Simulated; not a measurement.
Cell and atoms of molten Ge-Sb-Te (Ge$_{8}$Sb$_{16}$Te$_{32}$): The frame is taken from the liquid, at a set temperature of 1100 K (mean kinetic temperature of the stretch 1055 K), run with the CHGNet potential and a short-range wall. The volume is set by the preparation, not predicted. It is a model cell: composition and starting density were chosen by hand, and all elements were melted together. Levels lie close to the Fermi energy in this frame, and no moments were tried. The stretch lasted under a few ps.

```
CELL_PARAMETERS angstrom
     12.20797     0.00000     0.00000
      0.00000    12.20797     0.00000
      0.00000     0.00000    12.20797
ATOMIC_POSITIONS crystal
  Ge 0.05912 0.84929 0.83276
  Ge 0.96835 0.06047 0.40102
  Ge 0.11583 0.58458 0.66649
  Ge 0.26416 0.35793 0.07985
  Ge 0.69091 0.86472 0.72376
  Ge 0.46406 0.58774 0.97451
  Ge 0.70807 0.79366 0.16278
  Ge 0.43064 0.40656 0.59090
  Sb 0.36838 0.23757 0.85354
  Sb 0.82945 0.43325 0.82019
  Sb 0.02762 0.09060 0.02985
  Sb 0.90979 0.64984 0.72622
  Sb 0.01371 0.61623 0.98061
  Sb 0.23425 0.19620 0.40150
  Sb 0.11541 0.24954 0.60018
  Sb 0.37657 0.97966 0.76422
  Sb 0.70492 0.15163 0.66014
  Sb 0.55489 0.06149 0.13514
  Sb 0.17322 0.75118 0.35851
  Sb 0.44323 0.75776 0.37550
  Sb 0.68220 0.30294 0.31057
  Sb 0.98692 0.64353 0.43440
  Sb 0.31406 0.51754 0.78041
  Sb 0.19985 0.55915 0.12646
  Te 0.12967 0.34824 0.87810
  Te 0.44658 0.28918 0.27439
  Te 0.82282 0.87648 0.40225
  Te 0.87133 0.26353 0.52967
  Te 0.46571 0.85204 0.59495
  Te 0.04174 0.92138 0.25771
  Te 0.89092 0.96907 0.70724
  Te 0.95872 0.34786 0.07596
  Te 0.32709 0.63824 0.53012
  Te 0.64726 0.24087 0.05072
  Te 0.13782 0.05249 0.73016
  Te 0.67151 0.07769 0.39441
  Te 0.47075 0.39153 0.97429
  Te 0.26162 0.11409 0.03294
  Te 0.00245 0.21458 0.25074
  Te 0.62979 0.51518 0.38805
  Te 0.62194 0.66310 0.83399
  Te 0.63363 0.38576 0.68903
  Te 0.35111 0.96031 0.29292
  Te 0.47751 0.79573 0.07179
  Te 0.69217 0.50008 0.15895
  Te 0.40339 0.58457 0.22664
  Te 0.76774 0.79900 0.96226
  Te 0.40843 0.17929 0.62064
  Te 0.73656 0.69088 0.52235
  Te 0.58287 0.00865 0.86845
  Te 0.13743 0.83645 0.59899
  Te 0.14639 0.40846 0.42961
  Te 0.78784 0.99348 0.11364
  Te 0.21340 0.73608 0.97472
  Te 0.85577 0.19182 0.83223
  Te 0.88731 0.59975 0.21333
```

Method: PBE-D3(BJ), scalar-relativistic without spin-orbit coupling, PAW (unnamed code default set, large-core Te) (plane waves to 420 eV). Sampling: one k-point at (1/4, 1/4, 1/4); Fermi-Dirac width 0.1 eV; no spin polarisation. One k-point is coarse where levels lie close to the Fermi energy, as here: forces can move by some tenths of an eV/Å on a denser mesh.

**Question.** What static pressure (without the ions' kinetic part) does the frame have on this sampling and cutoff?

**Answer.** 6.9 kbar

**Question.** Give the forces on the atoms.

**Answer.** 
```tsv
atom	Fx	Fy	Fz
Ge1	-0.38	0.30	-0.12
Ge2	0.00	0.17	1.25
Ge3	-0.10	0.24	-0.38
Ge4	-0.08	-0.81	-0.16
Ge5	-0.59	-0.29	-0.20
Ge6	-0.28	3.55	-0.15
Ge7	-0.69	-0.77	1.30
Ge8	-0.33	0.48	0.14
Sb9	-1.29	-1.11	-1.07
Sb10	-0.07	0.41	0.63
Sb11	0.21	0.34	0.24
Sb12	0.08	-0.26	0.26
Sb13	-1.06	-0.40	-0.54
Sb14	0.28	-0.72	-0.48
Sb15	-0.73	0.35	0.09
Sb16	-0.22	-0.31	0.29
Sb17	-0.40	0.22	-0.23
Sb18	-0.86	-1.20	0.86
Sb19	0.10	0.47	-0.52
Sb20	1.18	0.94	-0.52
Sb21	0.29	-0.79	-0.35
Sb22	-0.63	-0.46	0.75
Sb23	-0.07	-0.45	-0.25
Sb24	-0.71	0.40	1.05
Te25	0.76	0.94	-0.05
Te26	-0.28	-0.30	0.23
Te27	-0.08	-0.27	0.08
Te28	0.52	0.21	0.12
Te29	0.72	0.06	0.66
Te30	0.40	-0.87	-0.96
Te31	0.03	-0.10	-0.20
Te32	-0.24	0.80	-1.20
Te33	0.04	-0.81	0.49
Te34	1.20	0.90	-0.55
Te35	-0.18	-0.36	0.54
Te36	-0.37	-0.54	-0.31
Te37	0.82	-1.98	0.67
Te38	0.16	-0.67	0.50
Te39	0.66	-0.37	0.32
Te40	-0.46	0.54	0.58
Te41	0.12	-0.75	-0.53
Te42	0.10	0.05	-0.10
Te43	-0.29	-0.20	-0.05
Te44	-0.08	0.49	0.16
Te45	-0.63	0.19	-0.42
Te46	0.41	-0.52	-0.24
Te47	0.76	0.13	-0.96
Te48	0.03	0.12	-0.84
Te49	0.03	0.29	0.58
Te50	0.04	0.21	-0.02
Te51	-0.18	-0.31	-0.20
Te52	0.10	1.14	-0.15
Te53	0.35	0.57	-0.03
Te54	0.53	0.60	-0.31
Te55	0.34	-0.02	0.41
Te56	1.05	0.52	-0.10
```
(forces in eV/Å)
